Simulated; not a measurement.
## PbTiO3 under a change: Ti on a Pb site (antisite), symmetric start

Base system: a 20-atom supercell of PbTiO3 (space group P4mm, No. 99; a = 3.838 Å, c = 4.784 Å) at its relaxed geometry.

Modification: one Pb atom is replaced by Ti, atoms relaxed at fixed cell.

The values are results of PBE, PAW, 420 eV (no spin-orbit coupling), earlier PAW set, not measurements. Settings: 5×5×5 k-points, 0.01 eV Fermi–Dirac smearing.

The pressure goes from zero to -0.2 GPa and the gap of the supercell goes from 1.98 eV to zero. The total moment of the cell comes out as 1.3 μB and the shift of the substituted atom off its lattice site is 0.93 Å.

Final structure:

```
CELL_PARAMETERS angstrom
      3.83842    -3.83842    -4.78436
     -3.83842     3.83842    -4.78436
      3.83842     3.83842     4.78436
ATOMIC_POSITIONS crystal
  Ti 0.51660 0.51660 0.51010
  Ti 0.00650 0.00650 0.48990
  Ti 0.00650 0.51660 0.00000
  Ti 0.51660 0.00650 0.00000
  Ti 0.38665 0.38665 0.00000
  Pb 0.98656 0.98656 0.00000
  Pb 0.99263 0.49263 0.50000
  Pb 0.49263 0.99263 0.50000
  O  0.32789 0.32789 0.49676
  O  0.83113 0.83113 0.50324
  O  0.83113 0.32789 0.00000
  O  0.32789 0.83113 0.00000
  O  0.56500 0.32268 0.24233
  O  0.07313 0.81864 0.25448
  O  0.08035 0.32268 0.75767
  O  0.56416 0.81864 0.74552
  O  0.32268 0.56500 0.24233
  O  0.81864 0.07313 0.25448
  O  0.81864 0.56416 0.74552
  O  0.32268 0.08035 0.75767
```

Cost of the whole job for the changed cell (relaxation, final SCF and bands): roughly 16 core-minutes.

The magnetic state is the one reached from the starting moments; the real material's order can differ, and small cells can't hold many antiferromagnetic ones. In so small a cell the defect repeats every few ångströms: this is an ordered compound, not a dilute defect. The mesh was chosen for an insulator and is coarse for the gapless case. The defect started on the symmetric site and kept its symmetry, so it may sit on a saddle. With Pb present, leaving out spin-orbit coupling can change the band edges. No Hubbard U is applied, and correlation can decide whether such a compound is a metal. Spin-polarised in the final run: Ti on a Pb site (antisite); the other runs are not. The defect cell is spin-polarised and ends with 1.3 μB, a fractional moment that hangs on the mesh and smearing.
